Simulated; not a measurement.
Ga on the Al site in wurtzite AlN. Calculation: PBE, PAW (plane waves to 420 eV).

The input as run:

Input:
```yaml
crystal:
  lattice:
    - [9.39076269, 0.0, 0.0]
    - [0.0, 10.84351872, 0.0]
    - [0.0, 0.0, 10.0363228]
  atoms:
    - { symbol: Ga, position: [0.006174937, 0.167348785, 0.4972692298] }
    - { symbol: Al, position: [0.0016686836, 0.3385647855, 0.2474522123] }
    - { symbol: Al, position: [0.171576565, 0.0802265034, 0.2467813378] }
    - { symbol: Al, position: [0.1702044732, 0.4171837752, 0.503562916] }
    - { symbol: N, position: [0.0012215011, 0.1714545539, 0.1921539715] }
    - { symbol: N, position: [-0.0026543583, 0.3383063253, 0.4385453292] }
    - { symbol: N, position: [0.1666034368, 0.0867204983, 0.4441107394] }
    - { symbol: N, position: [0.1660475545, 0.4163721643, 0.188777715] }
    - { symbol: Al, position: [-0.000760187, 0.1664883232, 0.9981052277] }
    - { symbol: Al, position: [-0.0042279497, 0.3374776231, 0.748819162] }
    - { symbol: Al, position: [0.1658149194, 0.083012966, 0.7545310057] }
    - { symbol: Al, position: [0.1669239156, 0.4174532232, 0.9984613127] }
    - { symbol: N, position: [0.0059134991, 0.1662199848, 0.6871721294] }
    - { symbol: N, position: [-0.0003975013, 0.3328567656, 0.9400167897] }
    - { symbol: N, position: [0.1659986381, 0.082890316, 0.9389544666] }
    - { symbol: N, position: [0.1604633496, 0.4159160237, 0.6882038761] }
    - { symbol: Al, position: [0.0002460958, 0.6673141984, 0.4991277117] }
    - { symbol: Al, position: [-0.0006059494, 0.8339239608, 0.2488909759] }
    - { symbol: Al, position: [0.1673072453, 0.5829729202, 0.2480746739] }
    - { symbol: Al, position: [0.1611258214, 0.9172748269, 0.501519587] }
    - { symbol: N, position: [-0.0002987886, 0.6674535758, 0.1893279369] }
    - { symbol: N, position: [-0.0055651073, 0.8307699404, 0.4403610192] }
    - { symbol: N, position: [0.1675955399, 0.5832147704, 0.4392039279] }
    - { symbol: N, position: [0.1662134293, 0.9172096164, 0.1888544998] }
    - { symbol: Al, position: [-0.0002162833, 0.6659278305, 0.9982612282] }
    - { symbol: Al, position: [-0.0004617936, 0.8328535327, 0.7480256924] }
    - { symbol: Al, position: [0.1672750072, 0.5834363106, 0.7479322612] }
    - { symbol: Al, position: [0.1665760176, 0.9161491357, 0.9979202692] }
    - { symbol: N, position: [0.0001384635, 0.6661549452, 0.6900778522] }
    - { symbol: N, position: [0.0001174253, 0.8335862524, 0.938536797] }
    - { symbol: N, position: [0.1659973966, 0.5832252924, 0.9400149614] }
    - { symbol: N, position: [0.1619057983, 0.912977122, 0.6893078599] }
    - { symbol: Al, position: [0.3338887056, 0.1636779129, 0.5036204665] }
    - { symbol: Al, position: [0.3337661784, 0.3339945748, 0.248255999] }
    - { symbol: Al, position: [0.5001987546, 0.0827629514, 0.2492405145] }
    - { symbol: Al, position: [0.5006771958, 0.4162039952, 0.4982253204] }
    - { symbol: N, position: [0.3325500075, 0.1666868739, 0.1888675942] }
    - { symbol: N, position: [0.3373987942, 0.3295782567, 0.4371907044] }
    - { symbol: N, position: [0.4996541562, 0.0833122539, 0.4385477903] }
    - { symbol: N, position: [0.4991608189, 0.4166267057, 0.1889528229] }
    - { symbol: Al, position: [0.3334827443, 0.1666437362, 0.9995016324] }
    - { symbol: Al, position: [0.3335416933, 0.3328125663, 0.7492866794] }
    - { symbol: Al, position: [0.4998240886, 0.0826925167, 0.7491617952] }
    - { symbol: Al, position: [0.4995339695, 0.4166999451, 0.9993989581] }
    - { symbol: N, position: [0.3289167698, 0.1662671681, 0.6850854029] }
    - { symbol: N, position: [0.3336388092, 0.3340749737, 0.9391002229] }
    - { symbol: N, position: [0.5006528718, 0.0835134078, 0.9387567987] }
    - { symbol: N, position: [0.4999049357, 0.4161661909, 0.690093637] }
    - { symbol: Al, position: [0.3334762289, 0.6668769194, 0.4994733229] }
    - { symbol: Al, position: [0.3327228122, 0.8339294541, 0.2483651559] }
    - { symbol: Al, position: [0.4993514188, 0.5827398849, 0.2487734666] }
    - { symbol: Al, position: [0.5005403281, 0.9161025022, 0.4981954529] }
    - { symbol: N, position: [0.3338790849, 0.6667854869, 0.1886579201] }
    - { symbol: N, position: [0.3341963734, 0.8335145462, 0.4397210265] }
    - { symbol: N, position: [0.5000825021, 0.5837878082, 0.4401301903] }
    - { symbol: N, position: [0.4994590524, 0.9171942625, 0.1889115674] }
    - { symbol: Al, position: [0.3330392908, 0.6659598267, 0.998235073] }
    - { symbol: Al, position: [0.3326956577, 0.8336680896, 0.7491795352] }
    - { symbol: Al, position: [0.4996402276, 0.5836164378, 0.7493890386] }
    - { symbol: Al, position: [0.4991418258, 0.9168922422, 0.9989323843] }
    - { symbol: N, position: [0.3323962591, 0.6665858362, 0.6892172261] }
    - { symbol: N, position: [0.3328433399, 0.8335374285, 0.9401222651] }
    - { symbol: N, position: [0.5001499629, 0.5827816808, 0.9400389312] }
    - { symbol: N, position: [0.5000514776, 0.915837935, 0.6893716928] }
    - { symbol: Al, position: [0.672250661, 0.1640622734, 0.4993397115] }
    - { symbol: Al, position: [0.6673984546, 0.333570723, 0.2480970319] }
    - { symbol: Al, position: [0.8327962778, 0.0780415224, 0.2469433867] }
    - { symbol: Al, position: [0.832298812, 0.4219274579, 0.4970363424] }
    - { symbol: N, position: [0.6660903125, 0.1662669816, 0.1888120828] }
    - { symbol: N, position: [0.6656890802, 0.3350327084, 0.4337684471] }
    - { symbol: N, position: [0.827976459, 0.0839093845, 0.4425821326] }
    - { symbol: N, position: [0.8325207948, 0.4166132225, 0.1889117844] }
    - { symbol: Al, position: [0.6670140908, 0.1660253367, 0.9990835036] }
    - { symbol: Al, position: [0.6675183883, 0.3333805388, 0.7490241704] }
    - { symbol: Al, position: [0.8318056615, 0.0813918603, 0.7540288331] }
    - { symbol: Al, position: [0.8326532039, 0.4162140734, 0.9990162849] }
    - { symbol: N, position: [0.6703231535, 0.165322398, 0.6847013563] }
    - { symbol: N, position: [0.667483275, 0.3337602708, 0.939470795] }
    - { symbol: N, position: [0.833012842, 0.083594583, 0.940180393] }
    - { symbol: N, position: [0.8391551679, 0.4155117012, 0.6915072543] }
    - { symbol: Al, position: [0.6674777342, 0.6662366644, 0.4987275469] }
    - { symbol: Al, position: [0.6672686916, 0.8336883344, 0.2491990725] }
    - { symbol: Al, position: [0.8333560926, 0.5841190077, 0.2489045649] }
    - { symbol: Al, position: [0.8325910175, 0.9124689431, 0.5024487398] }
    - { symbol: N, position: [0.667601994, 0.6665756107, 0.1892148053] }
    - { symbol: N, position: [0.6662404555, 0.8340672351, 0.4392557236] }
    - { symbol: N, position: [0.8323834105, 0.5832259671, 0.4393576581] }
    - { symbol: N, position: [0.8337175865, 0.9167948083, 0.1885740421] }
    - { symbol: Al, position: [0.6675397824, 0.6666165875, 0.998250404] }
    - { symbol: Al, position: [0.6661048476, 0.8333675699, 0.7478906384] }
    - { symbol: Al, position: [0.8328741349, 0.5835870045, 0.7493540565] }
    - { symbol: Al, position: [0.8325084555, 0.916731764, 0.9990673015] }
    - { symbol: N, position: [0.6664794729, 0.6668357441, 0.690244086] }
    - { symbol: N, position: [0.6665290964, 0.8335344114, 0.9402442583] }
    - { symbol: N, position: [0.8338926258, 0.5839083652, 0.9397636943] }
    - { symbol: N, position: [0.8360060619, 0.9131704479, 0.6854828853] }
  host:
    repeats: [3, 2, 2]
    atoms:
      - { symbol: Al, position: [0.0, 0.3333333, 0.9972324] }
      - { symbol: Al, position: [0.0, 0.6666667, 0.4972324] }
      - { symbol: Al, position: [0.5, 0.1666667, 0.4972324] }
      - { symbol: Al, position: [0.5, 0.8333333, 0.9972324] }
      - { symbol: N, position: [0.0, 0.3333333, 0.3787676] }
      - { symbol: N, position: [0.0, 0.6666667, 0.8787676] }
      - { symbol: N, position: [0.5, 0.1666667, 0.8787676] }
      - { symbol: N, position: [0.5, 0.8333333, 0.3787676] }
basis:
  ecutwfc: 420
  ecutrho_ratio: 4
  xc_grid: 2
kpoints:
  mp_grid: { grid: [2, 2, 2], shift: [0.5, 0.5, 0.5] }
hamiltonian:
  xc: pbe
  dispersion: none
  pseudopotentials: { kind: paw }
scf:
  n_extra_bands: 15
  occupations: { method: fermi_dirac, width: 0.01 }
relax:
  f_tol: 0.02
  max_steps: 90
checkpoint:
  write: qp0m0.run
  write_every: 1000
output:
  forces: true
```

Log, shortened and rounded:

```
Relaxation: its limit of steps is 90 (relax.max_steps)
WARN dft: RAYON_NUM_THREADS=4 ignored (pool sized by the plan → 4); use --threads N
Pseudopotentials: kind: paw
Pseudopotential: Ga, paw, valence charge 13
Pseudopotential: Al, paw, valence charge 3
Pseudopotential: N, paw, valence charge 5
Functional definition: PBE
Crystal: 96 atoms, lattice volume = 1021.988 Å³
Basis set: ecut = 420 eV, 19919 PW (Γ), exchange–correlation on 128×150×144 points (8 copies of the dense FFT grid, shifted against one another)
Bands: 212, of which v1, the nominal top of the filled ones, is band 197 counted from 1 (196 counted from 0)
Symmetry: 1 space group operations
Space group: P1 (ITA 1), of the structure as read, at distance tolerance 1.0e-4 Å
k-points: 4 of 8 (time reversal used)
Initial density: superposition of atomic densities (neutral atoms: chi_scale 0, normalization atom), corrected by the library's trained network
Initial wavefunctions: pseudopotential atomic-orbital guess
Eigensolver: davidson
Functional: x = pbe(κ = 0.804, μ = 0.219515), c = pbe(β = 0.066725)
SCF iter   1: F=—  HF=-47606.535938 eV  |F-HF|=—  |Δ(HF+E_count)|=         —  Δρ=9.39e-4  dr2=1.23e-2  ethr=1.77e-3  ⟨swp⟩=6.0  Hψ=4178  notcnv=0
all-band conjugate gradients solve this SCF's bands
preconditioner: auto → Resta (q_TF=auto, 2.328 Å⁻¹)
SCF iter   2: F=—  HF=-47606.535900 eV  |F-HF|=—  |Δ(HF+E_count)|=   3.81e-5  Δρ=5.18e-4  dr2=3.11e-3  ethr=3.13e-6  ⟨swp⟩=3.0  Hψ=1860  notcnv=0  defer=44
SCF iter   3: F=—  HF=-47606.531835 eV  |F-HF|=—  |Δ(HF+E_count)|=   4.07e-3  Δρ=1.73e-4  dr2=4.81e-4  ethr=7.88e-7  ⟨swp⟩=2.0  Hψ=1416  notcnv=0  defer=44
SCF iter   4: F=—  HF=-47606.531808 eV  |F-HF|=—  |Δ(HF+E_count)|=   2.73e-5  Δρ=5.26e-5  dr2=2.92e-5  ethr=1.22e-7  ⟨swp⟩=2.0  Hψ=1555  notcnv=0  defer=44
iter 5 did not close the SCF: its close was put off for the readings that it lacked (scf_convergence_deferred on its scf_iter line)
SCF iter   5: F=-47606.531806 eV  HF=-47606.531807 eV  |F-HF|=1.55e-6  |Δ(HF+E_count)|=   3.06e-7  Δρ=1.90e-5  dr2=3.40e-6  ethr=7.41e-9  ⟨swp⟩=2.0  Hψ=1578  notcnv=0  defer=44
SCF iter   6: F=-47606.531807 eV  HF=-47606.531808 eV  |F-HF|=1.01e-6  |Δ(HF+E_count)|=   2.40e-7  Δρ=8.52e-6  dr2=6.06e-7  ethr=8.64e-10  ⟨swp⟩=1.0  Hψ=2456  notcnv=0
SCF 1 converged in 6 iterations: F = -47606.531807 eV  dr2 = 6.06e-7
relax step   1: F+E_penalty+E_count = -47606.53180673 eV  Δ(F+E_penalty+E_count) = +0.000e0 eV  max|allowed force component| = 1.985e0 eV/Å  Δτ_max = 0.0000 Å  (6 SCF iters, dr2 threshold 1.00e-5 eV, accepted)
[...]
  atom  22  N      0.00015077     0.00071422    -0.00078353
  atom  23  N      0.00016472     0.00190104    -0.00093238
  atom  24  N      0.00024732    -0.00053009     0.00028858
  atom  25  Al    -0.00048624    -0.00028920    -0.00119360
  atom  26  Al    -0.00014289     0.00029331    -0.00073977
  atom  27  Al    -0.00006868    -0.00066175     0.00042909
  atom  28  Al    -0.00033243     0.00104282     0.00152416
  atom  29  N      0.00022678     0.00017868     0.00007227
  atom  30  N      0.00004349     0.00021355     0.00030747
  atom  31  N      0.00078288     0.00106156     0.00089855
  atom  32  N      0.00210640    -0.00281547     0.00131375
  atom  33  Al    -0.00162353     0.00022421     0.00012081
  atom  34  Al    -0.00058361     0.00030579    -0.00039753
  atom  35  Al     0.00018109     0.00142580    -0.00101228
  atom  36  Al     0.00036786    -0.00062893     0.00071082
  atom  37  N     -0.00029485    -0.00050687     0.00015938
  atom  38  N     -0.00052314    -0.00060626    -0.00122959
  atom  39  N     -0.00053354    -0.00169969    -0.00062322
  atom  40  N     -0.00002281     0.00091662    -0.00022907
  atom  41  Al     0.00062690     0.00037167     0.00191703
  atom  42  Al    -0.00101171    -0.00021017     0.00015603
  atom  43  Al    -0.00000553     0.00238062     0.00031634
  atom  44  Al     0.00015857    -0.00198295    -0.00012650
  atom  45  N      0.00233140    -0.00146504     0.00061399
  atom  46  N      0.00020844     0.00053408     0.00008960
  atom  47  N     -0.00023909    -0.00126941    -0.00011861
  atom  48  N     -0.00013222     0.00131316     0.00054967
  atom  49  Al     0.00019436    -0.00089828    -0.00041920
  atom  50  Al    -0.00022521     0.00060688     0.00040588
  atom  51  Al     0.00015488    -0.00062110    -0.00041901
  atom  52  Al    -0.00006557     0.00099811     0.00047187
  atom  53  N      0.00026488     0.00074531    -0.00041567
  atom  54  N      0.00070776     0.00000077    -0.00047550
  atom  55  N     -0.00011620     0.00127426    -0.00028015
  atom  56  N     -0.00037473    -0.00127567     0.00027571
  atom  57  Al    -0.00024027    -0.00121083    -0.00024285
  atom  58  Al    -0.00044003    -0.00008913    -0.00137002
  atom  59  Al    -0.00000823    -0.00146928    -0.00076023
  atom  60  Al     0.00072257     0.00163915    -0.00022147
  atom  61  N      0.00066416     0.00052819     0.00031791
  atom  62  N      0.00026200    -0.00032240     0.00042083
  atom  63  N     -0.00006992     0.00102468     0.00119862
  atom  64  N     -0.00024371    -0.00050528     0.00094824
  atom  65  Al     0.00161518     0.00053675    -0.00013888
  atom  66  Al     0.00015544     0.00044420    -0.00126122
  atom  67  Al     0.00126358     0.00287498     0.00087851
  atom  68  Al     0.00089405    -0.00276385     0.00115710
  atom  69  N     -0.00002959    -0.00020548    -0.00039670
  atom  70  N      0.00080831    -0.00095161    -0.00059167
  atom  71  N     -0.00044137    -0.00117915    -0.00457902
  atom  72  N     -0.00049904     0.00025455    -0.00028920
  atom  73  Al    -0.00073047     0.00049906     0.00267718
  atom  74  Al     0.00092537    -0.00060503     0.00054087
  atom  75  Al     0.00247044     0.00263458    -0.00315044
  atom  76  Al     0.00063405    -0.00068944     0.00190462
  atom  77  N     -0.00236962    -0.00129573     0.00104669
  atom  78  N     -0.00032278     0.00028282    -0.00018319
  atom  79  N      0.00012615    -0.00083431     0.00143061
  atom  80  N     -0.00099914     0.00318149     0.00082660
  atom  81  Al    -0.00006633    -0.00023137     0.00055316
  atom  82  Al     0.00013045     0.00074807    -0.00094831
  atom  83  Al     0.00048747    -0.00209093    -0.00090200
  atom  84  Al     0.00069414     0.00263248    -0.00027267
  atom  85  N     -0.00041930     0.00035881    -0.00033923
  atom  86  N     -0.00083072    -0.00003588    -0.00065597
  atom  87  N     -0.00018922     0.00177139    -0.00080132
  atom  88  N      0.00029637    -0.00096801    -0.00024296
  atom  89  Al     0.00113071    -0.00006734    -0.00016127
  atom  90  Al     0.00037289    -0.00014558    -0.00093409
  atom  91  Al    -0.00039738    -0.00039877     0.00026172
  atom  92  Al     0.00018470     0.00114994     0.00141014
  atom  93  N     -0.00064006     0.00040382     0.00043375
  atom  94  N     -0.00033661    -0.00030289     0.00002480
  atom  95  N     -0.00050662     0.00095041     0.00067624
  atom  96  N     -0.00205229    -0.00279105     0.00169996
  max |Σ_I F_I| component: 5.47e-5 eV/Å
--- Band table ---
  band table: none
--- Relaxed structure (4 steps of the walk, 4 accepted, 0 SCFs on fresh bases) ---
  F+E_penalty+E_count = -47607.81686654 eV   max|allowed force component| = 8.914e-3 eV/Å
  atoms:
    - { symbol: Ga, position: [-2.25416e-05, 0.166628, 0.499536] }
    - { symbol: Al, position: [-2.54788e-05, 0.333789, 0.247624] }
    - { symbol: Al, position: [0.167076, 0.083005, 0.247610] }
    - { symbol: Al, position: [0.167180, 0.417484, 0.498821] }
    - { symbol: N, position: [-2.53842e-05, 0.166635, 0.189571] }
    - { symbol: N, position: [-3.26008e-05, 0.337808, 0.437694] }
    - { symbol: N, position: [0.170967, 0.080994, 0.437668] }
    - { symbol: N, position: [0.167055, 0.416879, 0.189216] }
    - { symbol: Al, position: [-2.98423e-05, 0.166618, 0.998685] }
    - { symbol: Al, position: [-3.71198e-05, 0.334113, 0.750111] }
    - { symbol: Al, position: [0.167408, 0.082847, 0.750129] }
    - { symbol: Al, position: [0.166953, 0.416883, 0.998807] }
    - { symbol: N, position: [-3.54048e-05, 0.166633, 0.695860] }
    - { symbol: N, position: [-3.39076e-05, 0.333747, 0.940473] }
    - { symbol: N, position: [0.167037, 0.083019, 0.940461] }
    - { symbol: N, position: [0.166577, 0.416666, 0.689566] }
    - { symbol: Al, position: [-3.59402e-05, 0.666661, 0.498633] }
    - { symbol: Al, position: [-2.98934e-05, 0.833206, 0.248735] }
    - { symbol: Al, position: [0.166780, 0.583399, 0.248690] }
    - { symbol: Al, position: [0.167167, 0.915741, 0.498800] }
    - { symbol: N, position: [-2.96654e-05, 0.666525, 0.189493] }
    - { symbol: N, position: [-3.59887e-05, 0.833322, 0.439568] }
    - { symbol: N, position: [0.166941, 0.583835, 0.439439] }
    - { symbol: N, position: [0.166677, 0.916145, 0.189206] }
    - { symbol: Al, position: [-3.1135e-05, 0.666588, 0.998729] }
    - { symbol: Al, position: [-3.319e-05, 0.833291, 0.748705] }
    - { symbol: Al, position: [0.166671, 0.583423, 0.748689] }
    - { symbol: Al, position: [0.166723, 0.916218, 0.998797] }
    - { symbol: N, position: [-3.4788e-05, 0.666647, 0.689388] }
    - { symbol: N, position: [-3.40441e-05, 0.833196, 0.939351] }
    - { symbol: N, position: [0.166679, 0.583422, 0.939363] }
    - { symbol: N, position: [0.166700, 0.916618, 0.689558] }
    - { symbol: Al, position: [0.334052, 0.166635, 0.498840] }
    - { symbol: Al, position: [0.333318, 0.333287, 0.248720] }
    - { symbol: Al, position: [0.499973, 0.083348, 0.248725] }
    - { symbol: Al, position: [0.499962, 0.416539, 0.498694] }
    - { symbol: N, position: [0.333631, 0.166814, 0.189172] }
    - { symbol: N, position: [0.333226, 0.333265, 0.439593] }
    - { symbol: N, position: [0.499975, 0.083230, 0.439434] }
    - { symbol: N, position: [0.499972, 0.416588, 0.189492] }
    - { symbol: Al, position: [0.333611, 0.166721, 0.998788] }
    - { symbol: Al, position: [0.333269, 0.333276, 0.748719] }
    - { symbol: Al, position: [0.499970, 0.083223, 0.748678] }
    - { symbol: Al, position: [0.499967, 0.416590, 0.998740] }
    - { symbol: N, position: [0.333211, 0.166586, 0.689575] }
    - { symbol: N, position: [0.333340, 0.333304, 0.939353] }
    - { symbol: N, position: [0.499971, 0.083225, 0.939296] }
    - { symbol: N, position: [0.499967, 0.416532, 0.689413] }
    - { symbol: Al, position: [0.333638, 0.666565, 0.498711] }
    - { symbol: Al, position: [0.333407, 0.833158, 0.248683] }
    - { symbol: Al, position: [0.499967, 0.583200, 0.248637] }
    - { symbol: Al, position: [0.499966, 0.916597, 0.498600] }
    - { symbol: N, position: [0.333434, 0.666592, 0.189345] }
    - { symbol: N, position: [0.333726, 0.832840, 0.439405] }
    - { symbol: N, position: [0.499964, 0.583002, 0.439404] }
    - { symbol: N, position: [0.499971, 0.916681, 0.189454] }
    - { symbol: Al, position: [0.333395, 0.666601, 0.998662] }
    - { symbol: Al, position: [0.333433, 0.833182, 0.748700] }
    - { symbol: Al, position: [0.499967, 0.583168, 0.748743] }
    - { symbol: Al, position: [0.499965, 0.916622, 0.998702] }
    - { symbol: N, position: [0.333403, 0.666562, 0.689454] }
    - { symbol: N, position: [0.333438, 0.833188, 0.939360] }
    - { symbol: N, position: [0.499963, 0.583178, 0.939424] }
    - { symbol: N, position: [0.499969, 0.916619, 0.689373] }
    - { symbol: Al, position: [0.665893, 0.166636, 0.498843] }
    - { symbol: Al, position: [0.666627, 0.333285, 0.248726] }
    - { symbol: Al, position: [0.832872, 0.083004, 0.247613] }
    - { symbol: Al, position: [0.832750, 0.417487, 0.498811] }
    - { symbol: N, position: [0.666317, 0.166813, 0.189175] }
    - { symbol: N, position: [0.666702, 0.333268, 0.439593] }
    - { symbol: N, position: [0.828976, 0.080995, 0.437669] }
    - { symbol: N, position: [0.832892, 0.416878, 0.189223] }
    - { symbol: Al, position: [0.666331, 0.166721, 0.998787] }
    - { symbol: Al, position: [0.666668, 0.333279, 0.748715] }
    - { symbol: Al, position: [0.832527, 0.082839, 0.750137] }
    - { symbol: Al, position: [0.832982, 0.416880, 0.998814] }
    - { symbol: N, position: [0.666729, 0.166585, 0.689576] }
    - { symbol: N, position: [0.666597, 0.333306, 0.939354] }
    - { symbol: N, position: [0.832902, 0.083015, 0.940470] }
    - { symbol: N, position: [0.833355, 0.416670, 0.689560] }
    - { symbol: Al, position: [0.666291, 0.666558, 0.498706] }
    - { symbol: Al, position: [0.666530, 0.833155, 0.248695] }
    - { symbol: Al, position: [0.833162, 0.583401, 0.248691] }
    - { symbol: Al, position: [0.832757, 0.915739, 0.498799] }
    - { symbol: N, position: [0.666504, 0.666592, 0.189349] }
    - { symbol: N, position: [0.666204, 0.832836, 0.439410] }
    - { symbol: N, position: [0.832992, 0.583836, 0.439435] }
    - { symbol: N, position: [0.833258, 0.916144, 0.189216] }
    - { symbol: Al, position: [0.666531, 0.666594, 0.998665] }
    - { symbol: Al, position: [0.666502, 0.833178, 0.748700] }
    - { symbol: Al, position: [0.833264, 0.583422, 0.748694] }
    - { symbol: Al, position: [0.833208, 0.916213, 0.998806] }
    - { symbol: N, position: [0.666531, 0.666559, 0.689451] }
    - { symbol: N, position: [0.666493, 0.833184, 0.939363] }
    - { symbol: N, position: [0.833253, 0.583421, 0.939369] }
    - { symbol: N, position: [0.833233, 0.916616, 0.689556] }
```
